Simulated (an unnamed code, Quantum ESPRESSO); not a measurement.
A Quantum ESPRESSO input for a self-consistent single point of Mo₂N (I4_1/amd, 6 atoms in the cell) (DFT, LDA (PZ), plane waves, GBRV 1.5 ultrasoft (LDA) pseudopotentials):

```fortran
&CONTROL
    calculation = 'scf',
    prefix = 'pwscf',
    outdir = './work',
    pseudo_dir = './',
    tprnfor = .true.,
    tstress = .true.,
/
&SYSTEM
    ibrav = 0,
    nat = 6,
    ntyp = 2,
    ecutwfc = 40,
    ecutrho = 320,
    occupations = 'smearing',
    smearing = 'fd',
    degauss = 0.0073499,
/
&ELECTRONS
    conv_thr = 1.0e-11,
    mixing_beta = 0.7,
/
ATOMIC_SPECIES
Mo    95.9500  mo_lda_v1.uspp.F.UPF
N     14.0070  n_lda_v1.2.uspp.F.UPF
ATOMIC_POSITIONS {alat}
Mo    0.00000000    0.42678546    0.77651927
Mo    0.00000000    0.00000000    0.37786267
Mo    0.00000000    0.00000000    1.21676373
Mo    0.00000000    0.42678546    0.02079393
N     0.42678546    0.00000000    0.39865660
N     0.00000000    0.00000000    0.79731320
K_POINTS {automatic}
7 7 7  0 0 0
CELL_PARAMETERS {angstrom}
  -2.10566400     2.10566400     3.93376500
   2.10566400    -2.10566400     3.93376500
   2.10566400     2.10566400    -3.93376500
```

Task: Give the unnamed-code input for the same structure, mesh, smearing and functional.

Result: One input that does it (others would too):

Unnamed-code input:
```yaml
crystal:
  lattice:
    - [-2.10566400, 2.10566400, 3.93376500]
    - [2.10566400, -2.10566400, 3.93376500]
    - [2.10566400, 2.10566400, -3.93376500]
  atoms:
    - { symbol: Mo, position: [0.98696000, 0.48696000, 0.50000000] }
    - { symbol: Mo, position: [0.23696000, 0.23696000, 0.00000000] }
    - { symbol: Mo, position: [0.76304000, 0.76304000, 0.00000000] }
    - { symbol: Mo, position: [0.51304000, 0.01304000, 0.50000000] }
    - { symbol: N, position: [0.25000000, 0.75000000, 0.50000000] }
    - { symbol: N, position: [0.50000000, 0.50000000, 0.00000000] }
basis:
  ecutwfc: 30.9 Ry
kpoints:
  mp_grid: { grid: [7, 7, 7] }
hamiltonian:
  xc: lda
  pseudopotentials: { paw: { folder: ./paw }, kind: paw }
scf:
  occupations: { method: fermi_dirac, width: 0.0073 Ry }
output:
  forces: true
  eigenvalues: true
  stress: true
```

Basis settings and potentials, where a program has them, do not carry over. This input uses DFT, LDA (PW92), plane waves, PAW files made with PBE. LDA parametrisations can differ slightly between programs. The width in Ry is rounded to four decimals.

The starting cell comes from a database of computed structures (which also holds hypothetical and non-ambient phases and stackings), without a prior relaxation at this level. Its lattice was rescaled by a random factor within 2.5 % of one. For this run, on top of that: lattice scaled by 0.98.
